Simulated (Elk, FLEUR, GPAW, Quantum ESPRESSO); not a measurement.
**One structure in several programs: Gd (P6_3/mmc, 2 atoms in the cell)**

Self-consistent single point.

```
CELL_PARAMETERS angstrom
      3.62991     0.00000     0.00000
     -1.81496     3.14360     0.00000
      0.00000     0.00000     5.88224
ATOMIC_POSITIONS crystal
  Gd 0.33333 0.66667 0.25000
  Gd 0.66667 0.33333 0.75000
```
Moments meant for the start (each program seeds them in its own way; μB, in the order of the atoms Gd Gd): 7.0 7.0.

All programs got the same cell, k-point mesh and kind of occupations, and the same starting moments (in GPAW's words: spinpol = true; kpts = 10 10 6; mesh shift (steps) = 0 0 0; occupations.name = fermi-dirac; occupations.width = 0.1 eV); potentials, basis and cutoffs are each program's usual ones.

| code | model | size of the net moment (μB/atom) | cutoff |
|---|---|---|---|
| GPAW | PBE, GPAW PAW datasets PBE (gpaw-data 1.0.1) | 7.62 | 800 eV |
| Quantum ESPRESSO | PBE, SSSP 1.1.2 efficiency (PBE) pseudopotentials | 4.00 | 50 Ry |
| FLEUR | PBE, all-electron FLAPW (FLEUR), scalar-relativistic valence | 7.59 | Kmax 3.8 1/bohr |
| Elk | PBE, all-electron FP-LAPW, Elk's shipped species files, APW+lo basis with extra local orbitals | 7.55 | rgkmax 8 |

Quantum ESPRESSO's 4.00 μB/atom is an artefact of too few bands, not another magnetic state of Gd: the run had 22 bands per spin for 36 electrons, so the majority spin could hold no more than 22 electrons and the net moment stopped at 8 μB per cell. The other three programs had more bands and agree closely on the ferromagnetic moment.

The starting cell comes from a database of computed structures (which also holds hypothetical and non-ambient phases and stackings), without a prior relaxation at this level. Its lattice was rescaled by a random factor within 2.5 % of one. On GPAW's run: Spin-orbit coupling is off. The magnetic order is the one reached from the typed start; others were not searched systematically. With U or open f shells several self-consistent states can exist. The f electrons are in the valence without U or exact exchange, which can misplace them near the Fermi level. Spin-orbit terms, which matter for f shells, are left out.

Why do the programs differ, and what cannot be compared?

Quantum ESPRESSO's low moment comes from its band count. The small differences among the other three can come from the potentials, where these differ, and from what each basis and cutoff leave unconverged. The zero of total energies and Fermi levels follows the potentials and each program's conventions, so they are not compared here. FLEUR and Elk treat all electrons, but the usual bases taken here (sphere radii, linearisation, local orbitals, empty states) were not tested for convergence, so the values are no reference for the others. Site moments depend on each program's spheres or projections; the total moment of the cell does not.

Left out of this page: unnamed code (with a known weakness of the program).

Keys are those of the unnamed code.
